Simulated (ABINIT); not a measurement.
## σxx against uniaxial strain in antifluorite Be2C (space group 225): C11 (ABINIT, PBEsol)

```
CELL_PARAMETERS angstrom
      0.00000     2.15818     2.15818
      2.12581     0.00000     2.15818
      2.12581     2.15818     0.00000
ATOMIC_POSITIONS crystal
  Be 0.25000 0.25000 0.25000
  Be 0.75000 0.75000 0.75000
  C  0.00000 0.00000 0.00000
```

Computed with PBEsol, norm-conserving pseudopotentials (PseudoDojo nc-sr-04 PBEsol standard) (plane waves; ABINIT 10.0.3). Settings: pseudos = [Be.upf, C.upf]; ecut = 114 Ry; occopt = 3; tsmear = 0.00036749 Ha; ngkpt = 16 16 16; nshiftk = 1; shiftk = 0 0 0; potentials = PseudoDojo nc-sr-04 PBEsol standard; nband = 11; kptopt = 1; nstep = 80; tolvrs = 1e-11. The cell above is the first row's. The rows stretch one cube axis (x) by the strain ε and hold the other two. Stress is positive in tension. In all rows fractional positions and the k mesh are held.

```csv
ε (%),σxx (GPa)
-1.5,?
-1.0,-5.89
-0.5,-2.91
0.0,0.02
0.5,2.89
1.0,5.70
1.5,8.46
2.0,11.17
```

The 7 complete rows are fitted with a parabola, σxx against ε. Least squares gives σxx = 0.017 + 5.7962·ε - 0.1105·ε². Residuals (row less fit): 0.000, -0.001, 0.003, 0.003, -0.003, -0.003, 0.003; standard error 0.003 (degrees of freedom: 4). The slope at ε = 0, 5.7962 GPa per cent, gives C11 ≈ 100 × 5.7962 = 580 GPa, for the static lattice.

Task: What does the fit predict for σxx at ε = -1.5, and how far is the calculated value from it?

Result: σxx = 0.017 + 5.7962 × (-1.5) - 0.1105 × (-1.5)² = -8.926 GPa. The calculation gives -8.93 GPa, which the fit meets to the printed digits. The row lies outside the fitted rows, so this is an extrapolation. From the scatter of the fitted rows alone, a prediction at this place has a standard error of 0.006 GPa, so the miss is 0.7 times that.

Carrying the step between the two nearest rows on in a straight line would have given -8.87, off by 0.06; series whose last step already gives the withheld value aren't shown. The reference cell has the volume at which an earlier scan in this program and functional put its minimum by a fit. The runs keep the symmetry of the cell, so they don't test it for distortions. The unstrained cell stands at a pressure of -0.02 GPa, and the constants belong to that pressure. By symmetry this strain leaves no force on the atoms; the largest in the rows is 0.000 eV/Å. Cutoffs and mesh are single choices, not tested for convergence of this quantity. Series with a scatter that would blur these digits, or in which a gap closes, are not shown. Strain series were run only where this level's volume lies within 10 % of a first guess from the measured size.
